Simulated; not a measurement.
Worked example: self-consistent single point of CaSe (Fm-3m, 2 atoms in the cell) in the unnamed code.

Computed with HSE06, default PAW files made with PBE (plane waves; the unnamed code).

```
CaSe
1.0
    0.00000     2.95747     2.95747
    2.95747     0.00000     2.95747
    2.95747     2.95747     0.00000
Ca Se
1 1
Cartesian
  0.00000   0.00000   0.00000
  2.95747   2.95747   2.95747
```

Reference input (self-consistent single point, DFT, HSE06, plane waves, default PAW files made with PBE): basis.ecutwfc = 420 eV; kpoints.mp_grid.grid = 5 5 5; hamiltonian.xc = hse06; hamiltonian.pseudopotentials = {kind: paw} (the program's default PAW files); scf.occupations.method = fixed. This run's input differs from it in these lines:

Unnamed-code input:
```diff
@@ -12,3 +12,3 @@
 kpoints:
-  mp_grid: { grid: [5, 5, 5] }
+  mp_grid: { grid: [4, 4, 4] }
 hamiltonian:
```

The program printed (abridged):

```
   [... inner SCF lines left out ...]
SCF 1 stopped early in 2 iterations: F = -7289.983701 eV  dr2 = 1.07e-5
Functional: x = pbe(κ = 0.804, μ = 0.2195149727645171) + 0.25 (exact − pbe) at short range (hse, ω = 0.20786987370883472 Å⁻¹), c = pbe(β = 0.06672455060314922); HSE06 as pw.x's `hse` composes it (authors' and Libxc's form: `xc: wpbeh`)
Exchange kernel: α = 0.2500, screened, ω = 0.2079 Å⁻¹, Wigner–Seitz truncation, v(0) = 1032.4908 eV·Å³, q-mesh 4×4×4, nearest image of the exchange supercell L = 16.73 Å, pair-density grid 15×15×15, without the augmentation charges, whose exchange [...]
SCF 2 stopped early in 7 iterations: F = -7292.529847 eV  dr2 = 2.19e-7
hybrid outer 1: dexx = +8.148e-3 eV, tail = 3.52e-5 eV
Exchange kernel: α = 0.2500, screened, ω = 0.2079 Å⁻¹, Wigner–Seitz truncation, v(0) = 1032.4908 eV·Å³, q-mesh 4×4×4, nearest image of the exchange supercell L = 16.73 Å, pair-density grid 15×15×15, without the augmentation charges, whose exchange [...]
SCF 3 converged in 4 iterations: F = -7292.529958 eV  dr2 = 4.91e-10
hybrid outer 2: dexx = +3.134e-7 eV, tail = 9.20e-9 eV, Δε = 2.43e-3 eV (about 6.41e-5 eV left of the loop's levels)
the search or the solves at the SCF's close seem to have found levels that the self-consistency loop had missed (the run counts 2) …
hybrid SCF converged: 2 outer / 11 inner (+2 warm-up), last move |dexx| = 3.13e-7 eV, tail = 9.20e-9 eV
Stability not checked (fock_operator)
Free energy (F): -7292.529958 eV
Frozen-core exchange: fock
Internal energy: -7292.529958 eV  (E = F + TS)
E sigma→0 (E₀):  -7292.529958 eV
Fermi energy:    6.522575 eV
--- Forces (eV/Å), atoms counted from 1 ---
  atom   1  Ca    -0.00000000     0.00000000    -0.00000000
  atom   2  Se    -0.00000000    -0.00000000    -0.00000000
--- Stress (GPa, compression-positive) ---
        0.812332      -0.000000      -0.000000
       -0.000000       0.812332      -0.000000
        0.000000       0.000000       0.812332
  P = ⅓ Tr σ = 0.8123 GPa (8.123 kbar)
  The stress holds the Pulay correction. Without it, at fixed plane waves, as pw.x and ABINIT print it: P = 0.8038 GPa
```

The run converged, with 13 iterations in all over 3 SCF loops. Against the reference run the free energy goes up by 5.4 meV/atom, the pressure moves little (0.74 to 0.81 GPa) and the gap on the mesh goes from 3.107 to 2.974 eV.

The starting cell comes from a database of computed structures (which also holds hypothetical and non-ambient phases and stackings), without a prior relaxation at this level. Its lattice was rescaled by a random factor within 2.5 % of one. The unnamed code's pressure includes its estimate of the finite-basis (Pulay) stress.
